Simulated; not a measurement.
A structure of (Si)1/(Ge)1 zinc blende (110) superlattice on Si off equilibrium:

```xyz
4
Lattice="3.8690 0.0000 0.0000 0.0000 5.4673 0.0000 0.0000 0.0000 4.0434" Properties=species:S:1:pos:R:3 pbc="T T T"
Si     0.0000     0.0000     0.0000
Si     1.9345     1.3668     0.0000
Ge     1.9345     2.7337     2.0217
Ge     0.0000     4.1005     2.0217
```

The numbers are results of PBE (plane waves to 420 eV, PAW), not measurements. Spin–orbit coupling is left out. Its k-point mesh 8×6×8, Fermi–Dirac width 0.01 eV.

Problem. What forces act on the atoms (eV/Å, in the order given), and what is the pressure?

Solution. 
```
atom     Fx      Fy     Fz
----  -----  ------  -----
Si1   0.000   0.152  0.000
Si2   0.000  -0.152  0.000
Ge3   0.000  -1.036  0.000
Ge4   0.000   1.036  0.000
```

Pressure: 2.43 GPa.
